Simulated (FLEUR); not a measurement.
Worked example: self-consistent single point of InSb (F-43m, 2 atoms in the cell) in FLEUR.

Method of the run: revPBE, all-electron FLAPW (FLEUR), scalar-relativistic valence.

```yaml
crystal:
  lattice:
    - [0.00000, 3.33651, 3.33651]
    - [3.33651, 0.00000, 3.33651]
    - [3.33651, 3.33651, 0.00000]
  atoms:
    - { symbol: In, position: [0.00000, 0.00000, 0.00000] }
    - { symbol: Sb, position: [0.25000, 0.25000, 0.25000] }
```

Reference input (self-consistent single point, DFT, revPBE, all-electron FLAPW (FLEUR), scalar-relativistic valence): Kmax = 4 1/bohr; GmaxXC = 16 1/bohr; xcFunctional = rpbe; jspins = 1; l_soc = F; mode = hist; fermiSmearingEnergy = 0.00499791 Htr; mesh (inpgen div1-3) = 8 8 8; inpgen gamma flag = true; Gmax = 16 1/bohr; numbands = 0; maxIterBroyd = 15. This run's input differs from it in these lines:

```diff
@@ -15,3 +15,3 @@
 &exco xctyp='rpbe' /
-&kpt div1=8 div2=8 div3=8 gamma=t /
+&kpt div1=5 div2=5 div3=5 /
 &end /
```

Log, with long lists cut:

```
 Iteration:     1   Distance:       4.07810220 me/bohr^3
 Iteration:     2   Distance:       3.80639862 me/bohr^3
 Iteration:     3   Distance:       1.92897793 me/bohr^3
 Iteration:     4   Distance:       0.51941681 me/bohr^3
 Iteration:     5   Distance:       0.45503667 me/bohr^3
   [... 6 lines left out ...]
 Iteration:    12   Distance:       0.00021391 me/bohr^3
 Iteration:    13   Distance:       0.00017022 me/bohr^3
 Iteration:    14   Distance:       0.00002289 me/bohr^3
 Iteration:    15   Distance:       0.00000454 me/bohr^3
 Run finished successfully
 Stop message:
   Structural relaxation: Done

[file out, last iteration]
             iter=     16
[...]
          total density-effective poten   -2.0497791755E+04
          total charge density-energy d   -3.3124652648E+02
 Updated energy parameters for spin:           1
[...]
 fermi energy and band-weighting factors:

[...]
FERMIE:
          first approx. to ef    (T=0)  :   0.162399 htr   (energy of the highest occ. eigenvalue)
          number of occ. states  (T=0)  :        196
          first approx. to seigv (T=0)  : -12.441834 htr
          sum of weights of occ. states :  14.000000
          sum of semicore charge        :   0.000000 e
FERHIS:  Fermi-Energy by histogram:
          bandgap                     :   0.000000 htr
   [... lines left out ...]
          charge neutrality (T=0)     :   0.000000    (zero if the highest occ. eigenvalue is "entirely" occupied)
     EF_NEWTON:  Adjust Fermi-Energy by Newton-Method.
 Direct bandgap for spin            1 :    4.3282653597630116E-002  Htr
 ---->    free energy=                    -12367.4050246606 htr
   [... lines left out ...]
      extrapolation for T->0
 ---->    total electron energy=          -12367.4047727637 htr
 ***** TOTAL FORCES ON ATOMS *****
 TOTAL FORCE FOR ATOM TYPE=  1  X=  0.000   Y=  0.000   Z=  0.000
                       FX_TOT= 0.000000 FY_TOT= 0.000000 FZ_TOT= 0.000000
 TOTAL FORCE FOR ATOM TYPE=  2  X=  3.153   Y=  3.153   Z=  3.153
                       FX_TOT= 0.000000 FY_TOT= 0.000000 FZ_TOT= 0.000000
 Structural relaxation: Done
```

The run converged in 15 iterations. FLEUR gives forces in its relaxation mode, with a further iteration, so its stop message speaks of a relaxation. Against the reference run the free energy rises by 19.6 meV/atom.

The starting cell comes from a database of computed structures (which also holds hypothetical and non-ambient phases and stackings), without a prior relaxation at this level. Its lattice was rescaled by a random factor within 2.5 % of one. Spin-orbit coupling is off. Values depend on the basis (sphere radii, cutoffs, local orbitals), which need not be converged. No gap is read from this output. The log's line on a gap gives a spacing of levels on this mesh, which the program prints for metals too.
